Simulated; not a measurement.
```yaml
crystal:
  lattice:
    - [-5.74327, 5.76435, 5.75972]
    - [5.74237, -5.77328, 5.76776]
    - [5.75646, 5.78646, -5.76868]
  atoms:
    - { symbol: Zn, position: [0.00927, 0.25305, 0.75122] }
    - { symbol: Zn, position: [0.01880, 0.50679, 0.50517] }
    - { symbol: Zn, position: [0.01154, 0.75561, 0.25451] }
    - { symbol: Zn, position: [0.24850, 0.98944, 0.74381] }
    - { symbol: Ga, position: [0.01033, 0.00258, 0.00631] }
    - { symbol: Ga, position: [0.23904, 0.23426, 0.48948] }
    - { symbol: Zn, position: [0.25933, 0.51092, 0.25424] }
    - { symbol: Zn, position: [0.47824, 0.74610, 0.73439] }
    - { symbol: Zn, position: [0.24785, 0.73529, 0.98223] }
    - { symbol: Ga, position: [0.49403, 0.99100, 0.50790] }
    - { symbol: Ga, position: [0.49719, 0.25523, 0.25638] }
    - { symbol: Zn, position: [0.74342, 0.49493, 0.74446] }
    - { symbol: Ga, position: [0.48095, 0.50005, 0.99745] }
    - { symbol: Zn, position: [0.74215, 0.75101, 0.50151] }
    - { symbol: Ga, position: [0.76733, 0.01256, 0.25978] }
    - { symbol: Zn, position: [0.75713, 0.25601, 0.00399] }
    - { symbol: As, position: [0.24072, 0.49810, 0.00226] }
    - { symbol: As, position: [0.24798, 0.75400, 0.75239] }
    - { symbol: As, position: [0.25035, 0.00078, 0.50317] }
    - { symbol: Se, position: [0.50345, 0.25494, 0.00564] }
    - { symbol: As, position: [0.25052, 0.25692, 0.25311] }
    - { symbol: Se, position: [0.49537, 0.49609, 0.74829] }
    - { symbol: As, position: [0.50241, 0.74946, 0.50202] }
    - { symbol: Se, position: [0.75046, 0.99633, 0.99800] }
    - { symbol: Se, position: [0.50565, 0.00329, 0.25226] }
    - { symbol: Se, position: [0.75020, 0.24884, 0.74961] }
    - { symbol: Se, position: [0.75150, 0.49852, 0.49745] }
    - { symbol: Se, position: [0.99512, 0.74583, 0.99447] }
    - { symbol: Se, position: [0.74846, 0.74832, 0.24380] }
    - { symbol: Se, position: [0.99916, 0.99760, 0.75303] }
    - { symbol: As, position: [0.00423, 0.25471, 0.50496] }
    - { symbol: Se, position: [0.99931, 0.50146, 0.24673] }
```

The mixing enthalpy is taken against the end members in the zinc blende type, relaxed in the same cell and mesh.

Level of theory: PBE (plane waves to 420 eV, PAW). Spin–orbit coupling is left out; PBE gaps are too small against experiment. Its k-point mesh 3×3×3, Fermi–Dirac width 0.01 eV.

Problem. Give the composition and order of this alloy cell, and its volume, bond lengths, mixing enthalpy and gap.

Solution. A 32-atom cell of (Ga,Zn)(As,Se) started in the zinc blende structure, site fractions Ga 0.375, Zn 0.625, As 0.375, Se 0.625, short-range order -0.07 among the nearest mixed sites of the first mixed sublattice (0 is random, a negative value favours unlike neighbours), space group P1 at the end.
```
Quantity                                                                                          Result
----------------------------------------------------------  --------------------------------------------
volume per atom                                                                                 23.92 Å³
Se–Zn bonds (within 1.22 times the sum of covalent radii)   2.543 Å on average, from 2.431 to 2.650 (25)
As–Zn bonds (within 1.22 times the sum of covalent radii)   2.424 Å on average, from 2.367 to 2.503 (15)
Ga–Se bonds (within 1.22 times the sum of covalent radii)   2.532 Å on average, from 2.461 to 2.637 (15)
As–Ga bonds (within 1.22 times the sum of covalent radii)    2.442 Å on average, from 2.405 to 2.483 (9)
mixing enthalpy per site of the first mixed sublattice                                           160 meV
departure of the mean lattice parameter from Vegard's line                                        +0.4 %
PBE gap over the mesh and listed points off it                                                   0.07 eV
gap bowing from this cell (PBE)                                                                   3.0 eV
```
